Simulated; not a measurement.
Fluorite AuAl2 was calculated with PBEsol (PAW).

Numerical settings: plane-wave cutoff 520 eV, 18×18×18 k mesh, Fermi–Dirac smearing of a width set by the program, scalar-relativistic PAW data made under PBE.

Cell (relaxed at this level):

Space group Fm-3m (No. 225); a = b = c = 6.003 Å, α = β = γ = 90.00°

```json
[
 {"atom": "Al", "site": "8c", "symmetry": "-43m", "x": "0.2500", "y": "0.2500", "z": "0.2500"},
 {"atom": "Au", "site": "4a", "symmetry": "m-3m", "x": "0.0000", "y": "0.0000", "z": "0.0000"}
]
```
(The calculation used a cell of 3 atoms; values per cell refer to that cell.)

Q: Give the computed elastic constant C44, Voigt–Reuss–Hill bulk modulus, elastic constant C12 and elastic constant C11.

A: 
- elastic constant C44: 52.1 GPa
- Voigt–Reuss–Hill bulk modulus: 115 GPa
- elastic constant C12: 95.9 GPa
- elastic constant C11: 154 GPa

Elastic constants are with the ions relaxed.

Spin–orbit coupling is not included; it can shift volumes and moduli of such heavy elements.

The computed numbers hold no vibrational or temperature effects.

It cost very roughly 21 core-minutes of CPU time.
